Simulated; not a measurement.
Start of a relaxation of (BeTe)4/(MgSe)6 zinc blende (110) superlattice on MgSe (MgSe held in this type, which need not be the stable form):

```yaml
crystal:
  lattice:
    - [4.23930, 0.00000, 0.00000]
    - [0.00000, 5.99490, 0.00000]
    - [0.00000, 0.00000, 20.37970]
  atoms:
    - { symbol: Be, position: [0.00000, 0.00000, 0.00000] }
    - { symbol: Te, position: [0.50000, 0.25000, 0.00000] }
    - { symbol: Be, position: [0.50000, 0.50000, 0.09399] }
    - { symbol: Te, position: [0.00000, 0.75000, 0.09399] }
    - { symbol: Be, position: [0.00000, 0.00000, 0.18798] }
    - { symbol: Te, position: [0.50000, 0.25000, 0.18798] }
    - { symbol: Be, position: [0.50000, 0.50000, 0.28196] }
    - { symbol: Te, position: [0.00000, 0.75000, 0.28196] }
    - { symbol: Mg, position: [0.00000, 0.00000, 0.38096] }
    - { symbol: Se, position: [0.50000, 0.25000, 0.38096] }
    - { symbol: Mg, position: [0.50000, 0.50000, 0.48497] }
    - { symbol: Se, position: [0.00000, 0.75000, 0.48497] }
    - { symbol: Mg, position: [0.00000, 0.00000, 0.58898] }
    - { symbol: Se, position: [0.50000, 0.25000, 0.58898] }
    - { symbol: Mg, position: [0.50000, 0.50000, 0.69299] }
    - { symbol: Se, position: [0.00000, 0.75000, 0.69299] }
    - { symbol: Mg, position: [0.00000, 0.00000, 0.79699] }
    - { symbol: Se, position: [0.50000, 0.25000, 0.79699] }
    - { symbol: Mg, position: [0.50000, 0.50000, 0.90100] }
    - { symbol: Se, position: [0.00000, 0.75000, 0.90100] }
```

Level of theory: PBE (plane waves to 420 eV, PAW). No spin–orbit coupling. Its k-point mesh 6×4×1, Fermi–Dirac width 0.01 eV.

Held fixed: cell quantities a, b, angles; free forces relaxed under 0.02 eV/Å.

What does it relax into, and how much energy is released?

The energy falls by 0.912 eV, and the end has space group Pmn2_1, which the start had and the run cannot lower.

```yaml
crystal:
  lattice:
    - [4.23930, 0.00000, 0.00000]
    - [0.00000, 5.99490, 0.00000]
    - [0.00000, 0.00000, 20.50202]
  atoms:
    - { symbol: Be, position: [0.00000, 0.96775, 0.99605] }
    - { symbol: Te, position: [0.50000, 0.20384, 0.00101] }
    - { symbol: Be, position: [0.50000, 0.46266, 0.09491] }
    - { symbol: Te, position: [0.00000, 0.70690, 0.09119] }
    - { symbol: Be, position: [0.00000, 0.96266, 0.18705] }
    - { symbol: Te, position: [0.50000, 0.20690, 0.19077] }
    - { symbol: Be, position: [0.50000, 0.46775, 0.28592] }
    - { symbol: Te, position: [0.00000, 0.70384, 0.28096] }
    - { symbol: Mg, position: [0.00000, 0.01986, 0.38268] }
    - { symbol: Se, position: [0.50000, 0.27525, 0.37996] }
    - { symbol: Mg, position: [0.50000, 0.52841, 0.48409] }
    - { symbol: Se, position: [0.00000, 0.77802, 0.48759] }
    - { symbol: Mg, position: [0.00000, 0.02867, 0.59063] }
    - { symbol: Se, position: [0.50000, 0.27863, 0.58794] }
    - { symbol: Mg, position: [0.50000, 0.52867, 0.69134] }
    - { symbol: Se, position: [0.00000, 0.77863, 0.69403] }
    - { symbol: Mg, position: [0.00000, 0.02841, 0.79787] }
    - { symbol: Se, position: [0.50000, 0.27802, 0.79437] }
    - { symbol: Mg, position: [0.50000, 0.51986, 0.89928] }
    - { symbol: Se, position: [0.00000, 0.77525, 0.90201] }
```
